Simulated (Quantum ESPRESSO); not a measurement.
## A self-consistent single point of La (P6_3/mmc, 4 atoms in the cell) with Quantum ESPRESSO

Level of theory: PBE, GBRV 1.5 ultrasoft (PBE) pseudopotentials (plane waves; Quantum ESPRESSO).

This input was run:

```fortran
&control
 calculation = 'scf',
 outdir = './tmp/',
 pseudo_dir = './',
 tprnfor = .true.,
 tstress = .true.,
/
&system
 ibrav = 0,
 nat = 4,
 ntyp = 1,
 ecutwfc = 40,
 ecutrho = 200,
 occupations = 'smearing',
 smearing = 'fermi-dirac',
 degauss = 0.0073499,
/
&electrons
 conv_thr = 1.0e-11,
 mixing_beta = 0.4,
/
ATOMIC_SPECIES
La   138.9055  la_pbe_v1.uspp.F.UPF
ATOMIC_POSITIONS crystal
La    0.00000000    0.00000000    0.50000000
La    0.00000000    0.00000000    0.00000000
La    0.33333333    0.66666667    0.25000000
La    0.66666667    0.33333333    0.75000000
K_POINTS automatic
7 7 2  0 0 0
CELL_PARAMETERS angstrom
   1.88500000    -3.26491577     0.00000000
   1.88500000     3.26491577     0.00000000
   0.00000000     0.00000000    12.16000000
```

Output (repeated stretches shortened):

```
     Message from routine setup:
     using ibrav=0 with symmetry is DISCOURAGED, use correct ibrav instead
     G-vector sticks info
     --------------------
     sticks:   dense  smooth     PW     G-vecs:    dense   smooth      PW
     Sum         691     559    163                48121    34563    5553

     bravais-lattice index     =            0
     lattice parameter (alat)  =       7.1243  a.u.
     unit-cell volume          =    1010.0515 (a.u.)^3
     number of atoms/cell      =            4
     number of atomic types    =            1
     number of electrons       =        44.00
     number of Kohn-Sham states=           26
     kinetic-energy cutoff     =      40.0000  Ry
     charge density cutoff     =     200.0000  Ry
     scf convergence threshold =      1.0E-11
     mixing beta               =       0.4000
     number of iterations used =            8  plain     mixing
     Exchange-correlation= SLA  PW   PBE  PBE
                           (   1   4   3   4   0   0   0)

     crystal axes: (cart. coord. in units of alat)
               a(1) = (   0.500000  -0.866025   0.000000 )
               a(2) = (   0.500000   0.866025   0.000000 )
               a(3) = (   0.000000   0.000000   3.225464 )

     reciprocal axes: (cart. coord. in units 2 pi/alat)
               b(1) = (  1.000000 -0.577350  0.000000 )
               b(2) = (  1.000000  0.577350 -0.000000 )
               b(3) = ( -0.000000  0.000000  0.310033 )

     ./la_pbe_v1.uspp.F.UPF
     Pseudo is Ultrasoft + core correction, Zval = 11.0
     Using radial grid of  995 points,  8 beta functions with:
     Q(r) pseudized with  8 coefficients,  rinner =    1.700   1.700   1.700
                                                       1.700   1.700   1.700
                                                       1.700

     atomic species   valence    mass     pseudopotential
     La               11.00   138.90550     La( 1.00)

     24 Sym. Ops., with inversion, found (12 have fractional translation)

   Cartesian axes

     site n.     atom                  positions (alat units)
         1        La     tau(   1) = (   0.0000000   0.0000000   1.6127321  )
         2        La     tau(   2) = (   0.0000000   0.0000000   0.0000000  )
         3        La     tau(   3) = (   0.5000000   0.2886751   0.8063660  )
         4        La     tau(   4) = (   0.5000000  -0.2886751   2.4190981  )

     number of k points=    16  Fermi-Dirac smearing, width (Ry)=  0.0073
                       cart. coord. in units 2pi/alat
        k(    1) = (   0.0000000   0.0000000   0.0000000), wk =   0.0204082
        k(    2) = (   0.0000000   0.0000000  -0.1550164), wk =   0.0204082
        k(    3) = (   0.1428571   0.0824786   0.0000000), wk =   0.1224490
   [... 13 lines left out ...]

     Dense  grid:    48121 G-vectors     FFT dimensions: (  36,  36, 108)

     Smooth grid:    34563 G-vectors     FFT dimensions: (  30,  30,  96)

     Initial potential from superposition of free atoms

     starting charge      43.8717, renormalised to      44.0000

     negative rho (up, down):  2.759E-01 0.000E+00

     Self-consistent Calculation

     iteration #  1     ecut=    40.00 Ry     beta= 0.40
     Davidson diagonalization with overlap
     ethr =  1.00E-02,  avg # of iterations =  2.0

     Threshold (ethr) on eigenvalues was too large:
     Diagonalizing with lowered threshold

     Davidson diagonalization with overlap
     ethr =  3.14E-05,  avg # of iterations =  5.2

     negative rho (up, down):  2.488E-01 0.000E+00

     total energy              =    -410.28508993 Ry
     estimated scf accuracy    <       0.02193649 Ry

     iteration #  2     ecut=    40.00 Ry     beta= 0.40
     Davidson diagonalization with overlap
     ethr =  4.99E-05,  avg # of iterations =  1.7

     negative rho (up, down):  2.186E-01 0.000E+00

     total energy              =    -410.28348755 Ry
     estimated scf accuracy    <       0.00490455 Ry

     iteration #  3     ecut=    40.00 Ry     beta= 0.40
     Davidson diagonalization with overlap
     ethr =  1.11E-05,  avg # of iterations =  6.8

     negative rho (up, down):  2.158E-01 0.000E+00

     total energy              =    -410.28525366 Ry
     estimated scf accuracy    <       0.00134113 Ry

   [... 14 blocks of this kind left out ...]

     iteration # 18     ecut=    40.00 Ry     beta= 0.40
     Davidson diagonalization with overlap
     ethr =  1.00E-13,  avg # of iterations =  5.4

     negative rho (up, down):  2.038E-01 0.000E+00

     total energy              =    -410.28528142 Ry
     estimated scf accuracy    <          1.4E-11 Ry

     iteration # 19     ecut=    40.00 Ry     beta= 0.40
     Davidson diagonalization with overlap
     ethr =  1.00E-13,  avg # of iterations =  1.4

     negative rho (up, down):  2.038E-01 0.000E+00

     End of self-consistent calculation

          k = 0.0000 0.0000 0.0000 (  4277 PWs)   bands (ev):

   -21.7821 -21.6848 -21.6846 -21.5842  -6.0951  -5.4493  -5.4456  -4.9183
    -4.9183  -4.8284  -4.8284  -4.8261  -4.8261  -4.7338  -4.7338  -4.7115
     7.9248   9.2490   9.2505   9.4081  11.6832  11.8024  12.4190  12.4191
    12.4959  12.4961

          k = 0.0000 0.0000-0.1550 (  4306 PWs)   bands (ev):

   -21.7539 -21.7539 -21.6140 -21.6140  -5.9127  -5.9127  -4.9385  -4.9385
    -4.8919  -4.8919  -4.8919  -4.8919  -4.7615  -4.7615  -4.7615  -4.7615
     8.3765   8.3765   9.4724   9.4724  11.9911  11.9911  12.4880  12.4881
    12.4883  12.4884

   [... 14 blocks of this kind left out ...]

     the Fermi energy is    11.1553 ev

!    total energy              =    -410.28528142 Ry
     estimated scf accuracy    <          1.9E-12 Ry
     smearing contrib. (-TS)   =      -0.01398857 Ry
     internal energy E=F+TS    =    -410.27129286 Ry

     The total energy is F=E-TS. E is the sum of the following terms:
     one-electron contribution =     -21.33139906 Ry
     hartree contribution      =      29.10654832 Ry
     xc contribution           =    -196.88739017 Ry
     ewald contribution        =    -221.15905194 Ry

     convergence has been achieved in  19 iterations

     negative rho (up, down):  2.038E-01 0.000E+00

     Forces acting on atoms (cartesian axes, Ry/au):

     atom    1 type  1   force =     0.00000000    0.00000000   -0.00000000
   [... zero for the other atoms too ...]

     Total force =     0.000000     Total SCF correction =     0.000000

     negative rho (up, down):  2.038E-01 0.000E+00
          total   stress  (Ry/bohr**3)                   (kbar)     P=       -0.50
  -0.00001036  -0.00000000   0.00000000           -1.52       -0.00        0.00
   0.00000000  -0.00001036   0.00000000            0.00       -1.52        0.00
   0.00000000  -0.00000000   0.00001043            0.00       -0.00        1.53

   JOB DONE.
```

The run converged in 19 iterations.

The starting cell has typed, rounded lattice constants, without a prior relaxation at this level.

Cost on one core of a shared machine: roughly 2 min.
